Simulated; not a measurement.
# Pressure series in LaI3

Start from LaI₃ (space group Cmcm, No. 63; a = 4.3982 Å, b = 13.8432 Å, c = 9.9885 Å; a cell from a computed database, its experimental status unchecked; layered, stacked along the Cartesian x axis).

Cell and atoms are relaxed at each pressure.

The values are results of plane-wave PAW DFT at the PBE-D3(BJ) level (unnamed code 420 eV), spin-orbit coupling left out, not measurements.

| change | electron mass | band gap | width of the top valence band | shortest interatomic distance | smallest direct gap |
|---|---|---|---|---|---|
| base | 2.2 mₑ along k, 1.3 mₑ across (at Y) | 1.75 eV | 0.88 eV | 3.181 Å | 2.00 eV |
| pressure 0.9 GPa | ? | ? | ? | ? | ? |
| pressure 2.1 GPa | 1.2 mₑ along k, 0.88 mₑ across (at Y) | 1.46 eV | 1.01 eV | 3.164 Å | 1.82 eV |
| pressure 4.5 GPa | 0.86 mₑ along k, 0.68 mₑ across (at Y) | 1.22 eV | 1.12 eV | 3.148 Å | 1.66 eV |
| pressure 9 GPa | 0.67 mₑ along k, 0.51 mₑ across (at Y) | 0.86 eV | 1.28 eV | 3.120 Å | 1.45 eV |
| pressure 15 GPa | 0.41 mₑ along a, 0.59 mₑ along b, 0.37 mₑ along c (at Y) | 0.47 eV | 1.46 eV | 3.059 Å | 1.18 eV |
| pressure 22.5 GPa | – | zero | – | 2.999 Å | – |

Task: Complete the table.

Result: 
- pressure 0.9 GPa, electron mass: 1.5 mₑ along k, 1.1 mₑ across (at Y)
- pressure 0.9 GPa, band gap: 1.61 eV
- pressure 0.9 GPa, width of the top valence band: 0.94 eV
- pressure 0.9 GPa, shortest interatomic distance: 3.172 Å
- pressure 0.9 GPa, smallest direct gap: 1.91 eV

With I present, leaving out spin-orbit coupling can change the band edges. Load acts through the strain it causes; cell and atoms are relaxed under it. Masses are band curvatures over ±0.01 Å⁻¹ around the edge. Along k means along the line from Γ to the band edge. No phonon test of stability was made. Competing high-pressure phases were not computed. All final runs are without spin polarisation. A zero or small gap of LaI3 under pressure 22.5 GPa can be the functional's error rather than a property of the material.
